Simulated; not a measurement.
Al (fcc), Σ11 (113) [1-10] symmetric tilt. One Si atom replaces one Al atom in a bicrystal of 28 atoms (one solute to 27 Å² of one boundary, a high coverage); atoms relaxed, cell held. Energies count from the site farthest from both boundaries, which lies only 3.8 Å away; negative means that the solute is drawn to the site. The cell is neutral. k-points: Γ-centred 4×11×2 mesh; occupations: Fermi-Dirac, 0.10 eV; spin polarisation not allowed. Scalar-relativistic, no spin-orbit coupling.

Sites tried, by distance from the nearest boundary plane (Å): 0.00, 0.00, 1.35, 1.35.

### Question
Does Si segregate by PBE, and with what energy at each site?

### Answer
0.00 Å: -0.01 eV; 0.00 Å: -0.01 eV; 1.35 Å: -0.14 eV; 1.35 Å: -0.14 eV. The most favoured site tried binds it by 0.14 eV.
